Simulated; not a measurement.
The parent structure is GaN in the wurtzite structure (space group P6_3mc, No. 186; a = 3.218 Å, c = 5.243 Å).

(Cell as relaxed with PBE.)

Levels (PAW): PBE (420 eV, spin-orbit coupling left out); r2SCAN (500 eV, no spin-orbit coupling).

Each level relaxes its own structure.

```csv
base,PBE,r2SCAN
volume per atom,11.76 Å³,11.37 Å³
lattice parameter a,321.8 pm,318.3 pm
band gap,1.71 eV,2.35 eV
```

The change: a fraction x = 0.333 of the Ga sites is given to B, ordered in a cell of 12 atoms (starting symmetry P3m1) and fully relaxed.

```csv
quantity,PBE,r2SCAN
band gap,2.47 eV,3.10 eV
"gap character (in this cell's own zone, which can be folded)",direct at Γ,direct at Γ
volume per atom,9.82 Å³,9.57 Å³
"valence-band top at Γ (three highest levels, from the VBM)","0.00, 0.00, -0.28 eV","0.00, 0.00, -0.30 eV"
shift of the gap caused by the change,+0.76 eV,+0.75 eV
```

PBE's band gap lies 0.63 eV below r2SCAN's; PBE's volume per atom lies 0.25 Å³ above r2SCAN's (2.6 %); the two agree on the gap character. Neither level is exact; r2SCAN is the comparison here, not a measurement.

These are small ordered cells, not random alloys; other orderings at the same x differ. No phonon test of stability was made. Labels are those of the standard path for the cell's own space group.
